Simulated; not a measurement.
A set of cells, compared by their Bader charge of Si.

Cell A: a supercell of 64 sites of MgO (rock salt, Fm-3m) with one empty Mg site amid 6 O; Si on a Mg site (6 O at 1.82–1.91 Å); the closest two of these centres are 3.0 Å apart; spin state with PBE: run without spin, k-point mesh 3×3×3.
```yaml
crystal:
  lattice:
    - [8.50715, 0.00000, 0.00000]
    - [0.00000, 8.50715, 0.00000]
    - [0.00000, 0.00000, 8.50715]
  atoms:
    - { symbol: Mg, position: [0.00104, 0.00000, 0.00104] }
    - { symbol: Mg, position: [0.00647, 0.25567, 0.24897] }
    - { symbol: Mg, position: [0.24832, 0.00000, 0.24832] }
    - { symbol: Mg, position: [0.24897, 0.25567, 0.00647] }
    - { symbol: O, position: [0.25106, 0.00000, 0.99631] }
    - { symbol: O, position: [0.25055, 0.23465, 0.25055] }
    - { symbol: O, position: [0.99631, 0.00000, 0.25106] }
    - { symbol: O, position: [0.99936, 0.25226, 0.99936] }
    - { symbol: Mg, position: [0.00199, 0.00000, 0.49811] }
    - { symbol: Mg, position: [0.00211, 0.25169, 0.74993] }
    - { symbol: Mg, position: [0.24941, 0.00000, 0.75041] }
    - { symbol: Mg, position: [0.25057, 0.25217, 0.49238] }
    - { symbol: O, position: [0.25506, 0.00000, 0.50266] }
    - { symbol: O, position: [0.25145, 0.24906, 0.74693] }
    - { symbol: O, position: [0.99892, 0.00000, 0.74786] }
    - { symbol: O, position: [0.00140, 0.25495, 0.49918] }
    - { symbol: Mg, position: [0.00966, 0.50000, 0.00966] }
    - { symbol: Mg, position: [0.00647, 0.74433, 0.24897] }
    - { symbol: Mg, position: [0.24897, 0.74433, 0.00647] }
    - { symbol: O, position: [0.25373, 0.50000, 0.98336] }
    - { symbol: O, position: [0.25055, 0.76535, 0.25055] }
    - { symbol: O, position: [0.98336, 0.50000, 0.25373] }
    - { symbol: O, position: [0.99936, 0.74774, 0.99936] }
    - { symbol: Mg, position: [0.01887, 0.50000, 0.48917] }
    - { symbol: Mg, position: [0.00211, 0.74831, 0.74993] }
    - { symbol: Mg, position: [0.25074, 0.50000, 0.74943] }
    - { symbol: Mg, position: [0.25057, 0.74783, 0.49238] }
    - { symbol: O, position: [0.28235, 0.50000, 0.50888] }
    - { symbol: O, position: [0.25145, 0.75094, 0.74693] }
    - { symbol: O, position: [0.99954, 0.50000, 0.74041] }
    - { symbol: O, position: [0.00140, 0.74505, 0.49918] }
    - { symbol: Mg, position: [0.49811, 0.00000, 0.00199] }
    - { symbol: Mg, position: [0.49238, 0.25217, 0.25057] }
    - { symbol: Mg, position: [0.75041, 0.00000, 0.24941] }
    - { symbol: Mg, position: [0.74993, 0.25169, 0.00211] }
    - { symbol: O, position: [0.74786, 0.00000, 0.99892] }
    - { symbol: O, position: [0.74693, 0.24906, 0.25145] }
    - { symbol: O, position: [0.50266, 0.00000, 0.25506] }
    - { symbol: O, position: [0.49918, 0.25495, 0.00140] }
    - { symbol: Mg, position: [0.49950, 0.00000, 0.49950] }
    - { symbol: Mg, position: [0.49843, 0.25124, 0.75232] }
    - { symbol: Mg, position: [0.75085, 0.00000, 0.75085] }
    - { symbol: Mg, position: [0.75232, 0.25124, 0.49843] }
    - { symbol: O, position: [0.74593, 0.00000, 0.50137] }
    - { symbol: O, position: [0.74887, 0.25077, 0.74887] }
    - { symbol: O, position: [0.50137, 0.00000, 0.74593] }
    - { symbol: O, position: [0.49977, 0.27610, 0.49977] }
    - { symbol: Mg, position: [0.48917, 0.50000, 0.01887] }
    - { symbol: Mg, position: [0.49238, 0.74783, 0.25057] }
    - { symbol: Mg, position: [0.74943, 0.50000, 0.25074] }
    - { symbol: Mg, position: [0.74993, 0.74831, 0.00211] }
    - { symbol: O, position: [0.74041, 0.50000, 0.99954] }
    - { symbol: O, position: [0.74693, 0.75094, 0.25145] }
    - { symbol: O, position: [0.50888, 0.50000, 0.28235] }
    - { symbol: O, position: [0.49918, 0.74505, 0.00140] }
    - { symbol: Si, position: [0.49619, 0.50000, 0.49619] }
    - { symbol: Mg, position: [0.49843, 0.74876, 0.75232] }
    - { symbol: Mg, position: [0.75141, 0.50000, 0.75141] }
    - { symbol: Mg, position: [0.75232, 0.74876, 0.49843] }
    - { symbol: O, position: [0.71765, 0.50000, 0.50238] }
    - { symbol: O, position: [0.74887, 0.74923, 0.74887] }
    - { symbol: O, position: [0.50238, 0.50000, 0.71765] }
    - { symbol: O, position: [0.49977, 0.72390, 0.49977] }
```

Cell B: a supercell of 64 sites of MgO (rock salt, Fm-3m) with one empty O site amid 5 Mg and the Si; Si on a Mg site (5 O as nearest neighbours, the sixth O missing; 4 Mg further out at 2.94 Å); the closest two of these centres are 2.0 Å apart; spin state with PBE: run without spin, k-point mesh 3×3×3.
```
CELL_PARAMETERS angstrom
      8.50715     0.00000     0.00000
      0.00000     8.50715     0.00000
      0.00000     0.00000     8.50715
ATOMIC_POSITIONS crystal
  Mg 0.99919 0.00000 0.00000
  Mg 0.99995 0.25024 0.25024
  Mg 0.24978 0.00000 0.24921
  Mg 0.24978 0.24921 0.00000
  O  0.24961 0.00000 0.00000
  O  0.25054 0.25001 0.25001
  O  0.99994 0.00000 0.24949
  O  0.99994 0.24949 0.00000
  Mg 0.99848 0.00000 0.50000
  Mg 0.99995 0.25024 0.74976
  Mg 0.24978 0.00000 0.75079
  Mg 0.24880 0.24380 0.50000
  O  0.24886 0.00000 0.50000
  O  0.25054 0.25001 0.74999
  O  0.99994 0.00000 0.75051
  O  0.00221 0.24739 0.50000
  Mg 0.99848 0.50000 0.00000
  Mg 0.99995 0.74976 0.25024
  Mg 0.24880 0.50000 0.24380
  Mg 0.24978 0.75079 0.00000
  O  0.24886 0.50000 0.00000
  O  0.25054 0.74999 0.25001
  O  0.00221 0.50000 0.24739
  O  0.99994 0.75051 0.00000
  Mg 0.00554 0.50000 0.50000
  Mg 0.99995 0.74976 0.74976
  Mg 0.24880 0.50000 0.75620
  Mg 0.24880 0.75620 0.50000
  O  0.25054 0.74999 0.74999
  O  0.00221 0.50000 0.75261
  O  0.00221 0.75261 0.50000
  Mg 0.50059 0.00000 0.00000
  Mg 0.50003 0.24886 0.24886
  Mg 0.75005 0.00000 0.25063
  Mg 0.75005 0.25063 0.00000
  O  0.75018 0.00000 0.00000
  O  0.74923 0.25068 0.25068
  O  0.49982 0.00000 0.24879
  O  0.49982 0.24879 0.00000
  Mg 0.50113 0.00000 0.50000
  Mg 0.50003 0.24886 0.75114
  Mg 0.75005 0.00000 0.74937
  Mg 0.75039 0.25363 0.50000
  O  0.75051 0.00000 0.50000
  O  0.74923 0.25068 0.74932
  O  0.49982 0.00000 0.75121
  O  0.49754 0.24023 0.50000
  Mg 0.50113 0.50000 0.00000
  Mg 0.50003 0.75114 0.24886
  Mg 0.75039 0.50000 0.25363
  Mg 0.75005 0.74937 0.00000
  O  0.75051 0.50000 0.00000
  O  0.74923 0.74932 0.25068
  O  0.49754 0.50000 0.24023
  O  0.49982 0.75121 0.00000
  Si 0.48099 0.50000 0.50000
  Mg 0.50003 0.75114 0.75114
  Mg 0.75039 0.50000 0.74637
  Mg 0.75039 0.74637 0.50000
  O  0.77277 0.50000 0.50000
  O  0.74923 0.74932 0.74932
  O  0.49754 0.50000 0.75977
  O  0.49754 0.75977 0.50000
```

Computed with an electronic-structure code (plane waves, PAW), the program's default PAW set, cutoff 420 eV. The structures are at rest with PBE, within the held lattices. Neutral cells; Fermi-Dirac smearing of at most 0.05 eV in the solids, energies taken to zero width. Larger cells are relaxed from a start prepared with the learned potential CHGNet, on a coarser mesh till forces fall under 0.03 eV/Å, which some starts already meet. No structure search was made; lower ones may exist. Values are for these cell sizes. A dispersion term ran beside these levels; it doesn't touch the electrons. Electrons of density maxima off the nuclei are shared among the atoms. Mean over the atoms, with the range where they differ; positive means electrons lost.

**Question.** Give the Bader charge of Si (e) at the level PBE, cell by cell.

**Answer.** 
```
system   PBE
------  ----
A       3.16
B       0.02
```

With PBE the value of A exceeds that of B by 3.14 e.

The program is an electronic-structure code.
